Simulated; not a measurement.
A zigzag graphene nanoribbon, N = 4, bare edges, off equilibrium:

```xyz
8
Lattice="18.5000 0.0000 0.0000 0.0000 11.0000 0.0000 0.0000 0.0000 2.4660" Properties=species:S:1:pos:R:3 pbc="T T T"
C      5.6905     5.5000     0.0000
C      6.4025     5.5000     1.2330
C      7.8265     5.5000     1.2330
C      8.5385     5.5000     0.0000
C      9.9625     5.5000     0.0000
C     10.6745     5.5000     1.2330
C     12.0975     5.5000     1.2330
C     12.8095     5.5000     0.0000
```
Starting moments (μB, in the order of the record's atoms C C C C C C C C): -0.4 -0.4 0.0 0.0 0.0 0.0 0.4 0.4.

These are PBE (plane waves to 420 eV, PAW) values and carry that method's errors. Mesh 1×1×30. Collinear spin, started with opposed moments. Isolated but for its images some 11 Å away. An idealised model, cut from the flat sheet. Fermi–Dirac width 0.05 eV.

What forces act on the atoms (eV/Å, in the order given)?


```
atom      Fx     Fy     Fz
----  ------  -----  -----
C1     2.628  0.000  0.000
C2    -3.306  0.000  0.000
C3     0.969  0.000  0.000
C4    -0.515  0.000  0.000
C5     0.509  0.000  0.000
C6    -1.001  0.000  0.000
C7     3.337  0.000  0.000
C8    -2.622  0.000  0.000
```
